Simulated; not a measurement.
The parent structure is GaP in the zinc blende structure (space group F-43m, No. 216; a = 5.506 Å). Axes: x, y, z lie along the cube axes.

The values are results of PBE/PAW, spin-orbit coupling left out, not measurements.

Strains are applied to the cell and any free atomic positions relax.

One change was made to it. Results:

The shortest interatomic distance drops by 0.012 Å, from 2.384 Å to 2.372 Å; the valence-band top at Γ (three highest levels, from the VBM) becomes 0.00, -0.08, -0.08 eV (base: 0.00, 0.00, 0.00 eV).

What was done to the base?
A. uniaxial strain ε_zz = −0.50 %
B. uniaxial strain ε_zz = +1.50 %
C. uniaxial strain ε_zz = −1.50 %
D. uniaxial strain ε_zz = +2.00 %
E. uniaxial strain ε_zz = +0.50 %

C, uniaxial strain ε_zz = −1.50 %. For comparison, the valence-band top at Γ in the other runs: uniaxial strain ε_zz = +0.50 % gives 0.00, 0.00, -0.03 eV; uniaxial strain ε_zz = +1.50 % gives 0.00, 0.00, -0.08 eV; uniaxial strain ε_zz = −0.50 % gives 0.00, -0.03, -0.03 eV; uniaxial strain ε_zz = +2.00 % gives 0.00, 0.00, -0.11 eV.

Stability against distortions was not tested.
